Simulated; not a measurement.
Consider a (0001) superlattice of 6 layers of CdS and 6 of MgS (both in the wurtzite type), in-plane lattice that of MgS; the cell holds Cd6S12Mg6 (MgS held in this type, which need not be the stable form). Offsets are the edge of MgS less that of CdS. Slopes are those of an electron's potential energy along +c, which points from metal to S along the bonds parallel to the c axis.

Values marked by level come from PBE (plane waves to 420 eV, PAW); HSE06 (plane waves to 420 eV, PAW). Geometries and values that name no level are of the first. Spin–orbit coupling is left out; PBE gaps are too small against experiment. Its k-point mesh 9×9×1, Fermi–Dirac width 0.01 eV. HSE06 ran on meshes of its own (6×6×3); its edges and gaps are taken over the mesh and over extra points off it, mostly where PBE has its edges.

### Question
Predict its period, gap and band alignment.

### Answer
The period is 40.60 Å, the in-plane lattice vector comes out as 4.054 Å and the strain of bulk CdS held on this lattice, in plane and along the normal is -3.39 %, then +2.94 %. The PBE gap of the superlattice over the mesh and listed points off it comes out as 1.23 eV and the slope of the mean potential energy in CdS is -2.4 MV/cm × e. The slope of the mean potential energy in MgS is +3.0 MV/cm × e, the valence offset, MgS less CdS (PBE) comes out as -0.80 eV and the valence offset, MgS less CdS (HSE06 edges on the PBE line-up) comes out as -0.88 eV.
